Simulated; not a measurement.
Structure of silicon, Cu on a Si site (periodic cell): The frame is taken from a snapshot of dynamics held at 850 K (mean kinetic temperature of the stretch 862 K), run with the CHGNet potential and a short-range wall. The name is that of the starting crystal, which the dynamics can distort; the cell is held at a set size, which can lie a per cent or two off the relaxed lattice, and any defect was built in by hand and is neutral. The stretch lasted under a few ps.

```
CELL_PARAMETERS angstrom
     10.92472     0.00000     0.00000
      0.00000    10.92472     0.00000
      0.00000     0.00000    10.92472
ATOMIC_POSITIONS crystal
  Si 0.97767 0.00585 0.26047
  Si 0.17008 0.38025 0.14385
  Si 0.01510 0.25488 0.98030
  Si 0.09741 0.10739 0.39777
  Si 0.24577 0.00937 0.99603
  Si 0.37418 0.36031 0.35538
  Si 0.25024 0.22502 0.26905
  Si 0.38260 0.11728 0.13559
  Si 0.02315 0.99956 0.74769
  Si 0.12403 0.38381 0.62900
  Si 0.99532 0.23207 0.51153
  Si 0.14230 0.13924 0.85218
  Si 0.26083 0.04212 0.49935
  Si 0.37450 0.39907 0.86909
  Si 0.26128 0.28851 0.73818
  Si 0.37108 0.16106 0.61965
  Si 0.99937 0.50485 0.27425
  Si 0.12626 0.90580 0.14122
  Si 0.99683 0.76488 0.00244
  Si 0.12139 0.62233 0.38851
  Si 0.23991 0.51212 0.00263
  Si 0.38442 0.88832 0.39030
  Si 0.25495 0.76635 0.26057
  Si 0.36570 0.62797 0.14649
  Si 0.00394 0.47998 0.76511
  Si 0.16187 0.87971 0.60103
  Si 0.99808 0.76292 0.50279
  Si 0.10956 0.64527 0.88119
  Si 0.25209 0.48080 0.48284
  Si 0.35868 0.87224 0.87462
  Si 0.24463 0.73039 0.73355
  Si 0.40108 0.59151 0.60611
  Si 0.51139 0.01021 0.23493
  Si 0.63520 0.36538 0.12083
  Si 0.48673 0.24998 0.99701
  Si 0.64189 0.12516 0.35486
  Si 0.75884 0.99149 0.98439
  Si 0.88299 0.36466 0.37337
  Si 0.77143 0.23366 0.23483
  Si 0.89221 0.11575 0.09803
  Si 0.45064 0.99972 0.73372
  Si 0.62835 0.37546 0.63136
  Si 0.51610 0.26110 0.49970
  Si 0.57867 0.10851 0.86488
  Si 0.75005 0.99826 0.50152
  Si 0.86172 0.37490 0.89591
  Si 0.74580 0.23450 0.76172
  Si 0.87428 0.10715 0.64324
  Si 0.50099 0.48432 0.24202
  Si 0.62880 0.88540 0.11230
  Si 0.47970 0.74268 0.98995
  Si 0.64212 0.62114 0.35764
  Si 0.75437 0.50717 0.99813
  Si 0.87475 0.85609 0.35802
  Si 0.74045 0.74831 0.23158
  Si 0.88727 0.61160 0.14188
  Si 0.51349 0.50408 0.76082
  Si 0.61686 0.89478 0.61360
  Si 0.49697 0.74456 0.51151
  Cu 0.60860 0.62277 0.90282
  Si 0.74900 0.50833 0.50013
  Si 0.86268 0.84442 0.86056
  Si 0.71157 0.73196 0.75092
  Si 0.87760 0.63310 0.63960
```

Calculation: PBE, scalar-relativistic without spin-orbit coupling (plane waves to 420 eV, PAW). Sampling: a 2×2×2 Γ-centred mesh; Fermi-Dirac width 0.02 eV; collinear spin, started from a total moment of 1 μB (the moments died out).

Task: What static pressure (without the ions' kinetic part) does the frame have on this sampling and cutoff?

Result: 0.65 GPa

Task: Which atoms bear the largest forces, and how large is the r.m.s. force component?

Result: Si8 (3.63 eV/Å along [-0.65, 0.45, -0.61]), Si33 (3.49 eV/Å along [0.27, -0.67, 0.69]), Si2 (3.26 eV/Å along [-0.98, -0.21, -0.02]), Si11 (3.23 eV/Å along [-0.34, 0.80, 0.49]), Si58 (3.16 eV/Å along [-0.51, -0.60, 0.61]), Si25 (2.92 eV/Å along [-0.53, 0.83, 0.16]), Si46 (2.90 eV/Å along [0.40, -0.59, -0.70]), Si52 (2.88 eV/Å along [-0.88, -0.11, 0.46]). The r.m.s. component is 1.15 eV/Å.
